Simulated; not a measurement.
A user runs the unnamed code on SiC (P6_3mc, 16 atoms in the cell) and asks whether the run is sound. The aim is a self-consistent single point with DFT, PBE, plane waves, PAW files.

Cell that was meant: a = 3.0058 Å, b = 3.0058 Å, c = 19.6587 Å, α = 90.00°, β = 90.00°, γ = 120.00°.

Part of the input:

Unnamed-code input:
```yaml
    - { symbol: C, position: [0.000000, 0.000000, 0.093850] }
    - { symbol: C, position: [0.333333, 0.666667, 0.968930] }
    - { symbol: C, position: [0.666667, 0.333333, 0.468930] }
basis:
  ecutrho_ratio: 1
kpoints:
  mp_grid: { grid: [9, 9, 2] }
hamiltonian:
```

The program printed (abridged):

```
   [... lines left out ...]
Symmetry: 12 space group operations
Space group: P63mc (ITA 186), of the structure as read, at distance tolerance 5.4e-5 Å
k-points: 24 of 162
Initial density: superposition of atomic densities (chi_scale 0.1, normalization cell, long waves kept (reshape's long-wave potential 0.00 eV rms))
Initial wavefunctions: pseudopotential atomic-orbital guess
Eigensolver: davidson
Functional: x = pbe(κ = 0.804, μ = 0.2195149727645171), c = pbe(β = 0.06672455060314922)
SCF iter   1: F=—  HF=-7109.894399 eV  |F-HF|=—  |Δ(HF+E_count)|=         —  Δρ=1.53e-1  dr2=4.25e1  ethr=3.10e-3  ⟨swp⟩=5.0  Hψ=4473  notcnv=0  defer=314
all-band conjugate gradients solve this SCF's bands
preconditioner: auto → none
SCF iter   2: F=—  HF=-7096.762931 eV  |F-HF|=—  |Δ(HF+E_count)|=    1.31e1  Δρ=4.87e-2  dr2=2.06e0  ethr=3.10e-3  ⟨swp⟩=4.3  Hψ=2993  notcnv=0  defer=328
   [... lines left out ...]
SCF iter   8: F=—  HF=-7096.273143 eV  |F-HF|=—  |Δ(HF+E_count)|=   9.25e-6  Δρ=3.99e-5  dr2=3.54e-6  ethr=1.13e-7  ⟨swp⟩=2.1  Hψ=1360  notcnv=0  defer=336
SCF iter   9: F=—  HF=-7096.273143 eV  |F-HF|=—  |Δ(HF+E_count)|=   1.19e-7  Δρ=1.96e-5  dr2=2.92e-7  ethr=5.53e-9  ⟨swp⟩=2.1  Hψ=1407  notcnv=0  defer=336
SCF iter  10: F=-7096.273143 eV  HF=-7096.273143 eV  |F-HF|=9.97e-9  |Δ(HF+E_count)|=   1.97e-7  Δρ=3.69e-6  dr2=1.22e-8  ethr=1.56e-10  ⟨swp⟩=18.6  Hψ=8849  notcnv=0
SCF 1 converged in 10 iterations: F = -7096.273143 eV  dr2 = 1.22e-8
Free energy (F): -7096.273143 eV
Internal energy: -7096.273143 eV  (E = F + TS)
E sigma→0 (E₀):  -7096.273143 eV
Fermi energy:    10.477552 eV
--- Forces (eV/Å), atoms counted from 1 ---
  atom   1  Si    -0.00000000    -0.00000000    -0.01847182
  atom   2  Si     0.00000000     0.00000000    -0.01847182
  atom   3  Si     0.00000000     0.00000000    -0.03072850
  atom   4  Si    -0.00000000    -0.00000000    -0.03072850
  atom   5  Si    -0.00000000    -0.00000000    -0.00638245
  atom   6  Si     0.00000000     0.00000000    -0.00638245
  atom   7  Si     0.00000000     0.00000000     0.02087232
  atom   8  Si    -0.00000000    -0.00000000     0.02087232
   [... lines left out ...]
  P = ⅓ Tr σ = 20.9571 GPa (209.571 kbar)
  The stress holds the Pulay correction, which leaves out the density cutoff's part. Without it, at fixed plane waves, as pw.x and ABINIT print it …
settings of this run that can trade accuracy for cost: basis.ecutrho_ratio < 4. Do not mix this run's numbers with those of runs without the same settings …
```

Task: Is anything amiss in this input, and did it matter?

Result: The run is not sound. The fault is a density cutoff or grid that is too coarse. The density and potential grid has to resolve products of orbitals and any augmentation charge. To fix it, restore the density cutoff. The run converged in 10 iterations without an error; against the sound input the free energy rises by 7.4 meV/atom, the pressure goes from 22.31 to 20.96 GPa, the largest force goes from 0.034 to 0.082 eV/Å and the gap on the mesh goes from 1.855 to 1.866 eV. The full log also holds (shortened here): “WARN basis.ecutrho_ratio = 1 (ecutrho = 420 eV) is below the records' recommended cutoff”. At a fixed set of plane waves, without the program's Pulay estimate, the pressure is 20.81 GPa against 22.16 GPa.

An input that runs soundly differs in these lines (not the only fix; some lines may just follow from the change or write a value another way):
```diff
-basis:
-  ecutrho_ratio: 1
```

With that input, the run converged in 10 iterations: free energy E − TS (on the zero of these files) -7096.3923 eV; top of the valence band (on the code's own zero) 10.47 eV; gap on the k-point mesh 1.86 eV; pressure 22.31 GPa; largest force (vector length) 0.034 eV/Å (DFT, PBE, plane waves, PAW files).

On the sound input: the starting cell comes from a database of computed structures (which also holds hypothetical and non-ambient phases and stackings), without a prior relaxation at this level. Its lattice was rescaled by a random factor within 2.5 % of one. With a pressure of about 22 GPa the cell is away from its equilibrium volume at this level. The unnamed code's pressure includes its estimate of the finite-basis (Pulay) stress.
